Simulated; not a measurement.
# VBiO4 with two functionals, isotropic strain +5.34 %

Base system: VBiO4 (space group I4_1/a, No. 88; a = 5.166 Å, c = 11.779 Å).

(Cell as relaxed with PBE.)

Levels (PAW, earlier PAW set): PBE (420 eV, no SOC); r2SCAN (500 eV, spin-orbit coupling left out).

Each level relaxes its own structure.

| base | PBE | r2SCAN |
|---|---|---|
| volume per atom | 13.10 Å³ | 12.70 Å³ |
| lattice parameter a | 5.166 Å | 5.121 Å |
| band gap | 2.26 eV | 2.48 eV |

The change: an isotropic linear strain of +5.34 %, atoms relaxed at fixed cell.

```csv
quantity,PBE,r2SCAN
band gap,2.36 eV,(withheld)
energy relative to the base (free energy F),+107 meV/atom,(withheld)
shift of the gap caused by the change,+0.11 eV,(withheld)
```

Question: Given the PBE results, estimate those of r2SCAN.

Answer: 
- band gap, r2SCAN: 2.73 eV
- energy relative to the base (free energy F), r2SCAN: +119 meV/atom
- shift of the gap caused by the change, r2SCAN: +0.25 eV

PBE's band gap lies 0.362 eV below r2SCAN's; PBE's energy relative to the base lies 12 meV/atom below r2SCAN's; PBE's shift of the gap caused by the change lies 0.14 eV below r2SCAN's. Neither level is exact; r2SCAN is the comparison here, not a measurement.

With Bi present, leaving out spin-orbit coupling can change the band edges. Whether these cells are dynamically stable was not tested. Starting moments died away, wholly or in part, for the base; another magnetic solution may exist. The final runs are not spin-polarised.
